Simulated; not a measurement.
Start of a relaxation of GaN-ML on MoS2 (MoS2 trigonal-prismatic (1H); with S of the lower layer towards Ga/N of the upper; GaN-ML a predicted or substrate-bound sheet, here free; layers strained to one cell):

```
CELL_PARAMETERS angstrom
      3.15398     0.00000     0.00000
     -1.57699     2.73143     0.00000
      0.00000     0.00000    24.47000
ATOMIC_POSITIONS crystal
  S  0.66667 0.33333 0.36780
  Mo 0.33333 0.66667 0.43155
  S  0.66667 0.33333 0.49530
  Ga 0.00000 0.00000 0.63220
  N  0.66667 0.33333 0.63220
```

Level of theory: PBE (plane waves to 420 eV, PAW). Scalar-relativistic, without spin–orbit coupling; the runs are not spin-polarised. Its k-point mesh 12×12×1, Fermi–Dirac width 0.01 eV. A dipole correction is on.

Without a dispersion term the force test is met over a range of spacings. Held fixed: the whole cell; free forces relaxed under 0.012 eV/Å.

Problem. What does it relax into, and how much energy is released?

Solution. The energy falls by 0.071 eV, and the end has space group P3m1, which the start had and the run cannot lower; the largest move of an atom within the cell is 0.712 Å (N5).

```
CELL_PARAMETERS angstrom
      3.15398     0.00000     0.00000
     -1.57699     2.73143     0.00000
      0.00000     0.00000    24.47000
ATOMIC_POSITIONS crystal
  S  0.66667 0.33333 0.34788
  Mo 0.33333 0.66667 0.41217
  S  0.66667 0.33333 0.47646
  Ga 0.00000 0.00000 0.66124
  N  0.66667 0.33333 0.66130
```
